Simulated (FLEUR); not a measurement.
## FLEUR run on Bi (R-3m, 2 atoms in the cell): self-consistent single point

Method: PBEsol, all-electron FLAPW (FLEUR), scalar-relativistic valence.

The input file:

Input of the input generator:

```
Bi crystal
&input film=f /
7.8328961703 -4.2776309918 -0.0000003339
7.8328961703 4.2776309918 -0.0000003339
5.4968350052 0.0000000000 7.0311588122
1.0
1.0 1.0 1.0

2
83 0.2382370000 0.2382370000 0.2382370000
83 0.7660000000 0.7660000000 0.7660000000

&comp jspins=1 /
&exco xctyp='PBEs' /
&kpt div1=3 div2=3 div3=3 /
&end /
```

```xml
<?xml version="1.0" encoding="UTF-8" standalone="no"?>
<fleurInput fleurInputVersion="0.39">
   <comment>
      Bi crystal                                                                                          
   </comment>
   <calculationSetup>
      <cutoffs Kmax="3.8" Gmax="15.2" GmaxXC="15.2" numbands="0"/>
      <scfLoop itmax="60" minDistance="0.00001" maxIterBroyd="40" imix="Anderson" alpha="0.05" precondParam="0.0" spinf="2.0"/>
      <coreElectrons ctail="T" frcor="F" kcrel="0" coretail_lmax="0"/>
      <xcFunctional name="PBEs" relativisticCorrections="F"/>
      <magnetism jspins="1"/>
      <soc l_soc="F" theta="0.0" phi="0.0" spav="F"/>
      <expertModes spex="0" secvar="F"/>
      <geometryOptimization l_f="T" forcealpha="1.0" forcemix="BFGS" epsdisp="0.00001" epsforce="0.00001"/>
      <ldaU l_linMix="F" mixParam="0.05" spinf="1.0"/>
   </calculationSetup>
   <cell>
      <bzIntegration valenceElectrons="30.0" mode="hist" fermiSmearingEnergy="0.00367493">
         <kPointListSelection listName="default-1"/>
         <!-- k-points included here -->
         <xi:include xmlns:xi="http://www.w3.org/2001/XInclude" href="kpts.xml"> </xi:include>
      </bzIntegration>
      <!-- symmetry operations included here -->
      <xi:include xmlns:xi="http://www.w3.org/2001/XInclude" href="sym.xml"> </xi:include>
      <bulkLattice scale="1.0">
         <bravaisMatrix>
            <row-1>    7.8328961702999997    -4.2776309917999997    -0.0000003339000000</row-1>
            <row-2>    7.8328961702999997     4.2776309917999997    -0.0000003339000000</row-2>
            <row-3>    5.4968350052000003     0.0000000000000000     7.0311588122000002</row-3>
         </bravaisMatrix>
      </bulkLattice>
   </cell>
   <atomSpecies>
      <species name="Bismuth (Bi)" element="Bi" atomicNumber="83">
         <mtSphere radius="2.68" gridPoints="925" logIncrement="0.015"/>
         <atomicCutoffs lmax="10" lnonsphr="8"/>
         <electronConfig flipSpins="F">
            <coreConfig>(1s1/2) (2s1/2) (2p1/2) (2p3/2) (3s1/2) (3p1/2) (3p3/2) (4s1/2) (3d3/2) (3d5/2) (4p1/2) (4p3/2) (5s1/2) (4d3/2) (4d5/2) (5p1/2) (5p3/2) (4f5/2) (4f7/2)</coreConfig>
            <valenceConfig>(6s1/2) (5d3/2) (5d5/2) (6p1/2) (6p3/2)</valenceConfig>
            <stateOccupation state="(6p1/2)" spinUp="0.5" spinDown="0.5"/>
            <stateOccupation state="(6p3/2)" spinUp="1.0" spinDown="1.0"/>
         </electronConfig>
         <energyParameters s="6" p="6" d="6" f="5"/>
         <lo type="SCLO" l="2" n="5" eDeriv="0"/>
      </species>
   </atomSpecies>
   <atomGroups>
      <atomGroup species="Bismuth (Bi)">
         <relPos label="                   1">.2361185000 .2361185000 .2361185000</relPos>
         <relPos label="                   2">-.2361185000 -.2361185000 -.2361185000</relPos>
         <force calculate="T" relaxXYZ="TTT"/>
      </atomGroup>
   </atomGroups>
   <output dos="F" band="F" slice="F">
      <checks vchk="F" cdinf="F"/>
      <bandDOS minEnergy="-.5*Htr" maxEnergy="0.5*Htr" sigma="0.015" storeEVData="T"/>
      <vacuumDOS vacdos="F" integ="F" star="F" nstars="0" locx1="0.0" locy1="0.0" locx2="0.0" locy2="0.0" nstm="0" tworkf="0.0"/>
      <unfoldingBand unfoldBand="F" supercellX="1" supercellY="1" supercellZ="1"/>
      <plotting iplot="0" polar="F">
         <plot TwoD="T" vec1="  1.0  0.0  0.0" vec2="  0.0  1.0  0.0" vec3="  0.0  0.0  1.0" zero="  0.0  0.0  0.0" file="plot"/>
      </plotting>
      <chargeDensitySlicing numkpt="0" minEigenval="0.0" maxEigenval="0.0" nnne="0" pallst="F"/>
      <specialOutput eonly="F"/>
      <magneticCircularDichroism mcd="F" energyLo="-10.0" energyUp="0.0"/>
   </output>
  <!-- We include the file relax.xml here to enable relaxations (see documentation) -->
  <xi:include xmlns:xi="http://www.w3.org/2001/XInclude" href="relax.xml"> <xi:fallback/> </xi:include>
</fleurInput>
```

The program printed (abridged):

```
      Welcome to FLEUR        (www.flapw.de)
      MaX-Release 8.1          (www.max-centre.eu)

 ========== k-point set info ==========
 Selected k-point list: default-1
 k-point list type: mesh
 3 x 3 x 3
 Number of k points: 6

 ------------Calculation Setup---------------------------
           1           2           3           6
 Number of basis functions:          457
 Iteration:     1   Distance:       5.80130311 me/bohr^3
 Iteration:     2   Distance:       5.43611516 me/bohr^3
 Iteration:     3   Distance:       1.32790242 me/bohr^3
 Iteration:     4   Distance:       0.17977743 me/bohr^3
 Iteration:     5   Distance:       0.16168202 me/bohr^3
 Iteration:     6   Distance:       0.04316260 me/bohr^3
 Iteration:     7   Distance:       0.01061607 me/bohr^3
 Iteration:     8   Distance:       0.00530262 me/bohr^3
 Iteration:     9   Distance:       0.00212035 me/bohr^3
 Iteration:    10   Distance:       0.00077510 me/bohr^3
 Iteration:    11   Distance:       0.00016479 me/bohr^3
 Iteration:    12   Distance:       0.00000719 me/bohr^3
 Reset of history

 Run finished successfully
 Stop message:
   Structural relaxation: new displacements generated

[file out, last iteration]
             iter=     13
          p o t e n t i a l   g e n e r a t o r
[...]
          integral of pseudo charge density inside the slab=        0.000000   0.000000
     coulomb potential in the interstitial region:
          density-coulomb potential integrals
          total density-coulomb potenti   -76176.3346177597
          density-effective potential integrals for spin  1
          total density-effective poten   -7.7211735166E+04
          charge density-energy density integrals
          total charge density-energy d   -7.8591423920E+02
 Updated energy parameters for spin:           1
  Atom    1 6s branch from -5.36 to  0.38 htr. ; e_l = -0.1450
  Atom    1 6p branch from -3.08 to  1.21 htr. ; e_l =  0.1785
  Atom    1 6d branch from -0.52 to  2.54 htr. ; e_l =  0.3947
  Atom    1 5f branch from -5.16 to  1.72 htr. ; e_l =  0.5337
  Atom    1 5d branch from-15.32 to -0.52 htr. ; e_l(l -0.5646
[...]
 fermi energy and band-weighting factors:
at   0.33333   0.33333   0.33333   k-weight:    0.074074
   24 eigenvalues :
   -0.575524   -0.575524   -0.571471   -0.571471   -0.571157   -0.566897   -0.566323   -0.566323
   -0.563659   -0.563659   -0.191975   -0.081609    0.224842    0.230912    0.230912    0.298902
    0.305082    0.305082    0.471204    0.528609    0.528609    0.626203    0.655293    0.665112
   [... 2 blocks of this kind left out ...]

[...]
FERMIE:
          first approx. to ef    (T=0)  :   0.230912 htr   (energy of the highest occ. eigenvalue)
          number of occ. states  (T=0)  :         90
          first approx. to seigv (T=0)  : -10.837428 htr
          sum of weights of occ. states :  15.000000
          sum of semicore charge        :   0.000000 e
FERHIS:  Fermi-Energy by histogram:
          bandgap                     :   0.047805 htr
          charge neutrality (T=0)     :   0.000000    (zero if the highest occ. eigenvalue is "entirely" occupied)
     EF_NEWTON:  Adjust Fermi-Energy by Newton-Method.
               Number of iterations needed  :   3
               The error in the weight is   : -0.58742E-12
               The error in ef is           :  0.28200E-11 htr
     -->  new fermi energy            :   0.255341 htr
          valence charge              :  30.000000 e
          actual charge blw ef-8kt    :  29.259259 e
          actual charge blw ef+8kt    :  30.000000 e
          number of occ. states       :        91
          sum of the valence weights  :   15.000000
          entropy         :   0.011663 *kb htr/K =   0.00000 htr/K
          sum of val. single particle energies:       -10.8373906550 htr
 Direct bandgap for spin            1 :    4.9307735468086755E-002  Htr
 at k-point            4  with k-vector    0.0000000000000000       0.33333333333333331        0.0000000000000000
          valence density: spin= 1
[...]
     l-like charge
     atom     s        p        d        f        total
 -->  1    1.55311  1.41365  9.92757  0.01216   12.90855
          total charge for spin  1=   30.000000
          interst. charge =       4.182905
          mt charge=             12.908547
          total charge  =   30.000000
          z= 83.     r(1)=  0.256338E-05     dx= 0.015000     m.t.index= 925
               n    l     j    energy       weight
               1.   0.   0.5-3325.0999      2.0000
               2.   0.   0.5 -596.5512      2.0000
               2.   1.   0.5 -573.1042      2.0000
   [... 16 lines left out ...]
          atom type    1  (spin 1)
          kinetic energy=  0.250883053147E+05     sum of the eigenvalues= -0.133627979829E+05
          0.00122350  electrons lost from core.
          total charge for spin  1=  166.000000
          interst. charge =       4.185345
          mt charge=             80.907328
          total charge  =  166.000000
          zc=   166.000000     qfix=    1.000000
     t o t a l  e n e r g y
          sum of eigenvalues =            -26736.4333564203
          density-coulomb potential int   -76176.3346177597
          density-effective potential i   -77211.7351655551
          charge density-ex.-corr.energ     -785.9142392020
          el.-nucl. inter. diff. m.t.      54669.8829361714
          Madelung term for atom type:       -83.0198007790
 ---->    total energy=                   -43151.6824758975 htr
 ---->    (input%tkb*entropy) TS=              0.0000428594 htr
 ---->    free energy=                    -43151.6825187569 htr
      extrapolation for T->0
 ---->    total electron energy=          -43151.6824973272 htr
 ***** TOTAL FORCES ON ATOMS *****
 TOTAL FORCE FOR ATOM TYPE=  1  X=  4.997   Y=  0.000   Z=  1.660
                       FX_TOT=-0.003361 FY_TOT= 0.000000 FZ_TOT=-0.001117
```

The run converged in 12 iterations. FLEUR gives forces in its relaxation mode, with a further iteration, so its stop message speaks of a relaxation.

The starting cell has typed, rounded lattice constants, without a prior relaxation at this level. Its lattice was rescaled by up to half a per cent. One atom was moved a little off its site on purpose. Spin-orbit coupling is off. Bismuth is a semimetal: the band gap in the log is an artefact of the coarse 3 x 3 x 3 k-mesh, which misses the band edges. Values depend on the basis (sphere radii, cutoffs, local orbitals), which need not be converged.

Cost on one core of a shared machine: roughly 30 s.
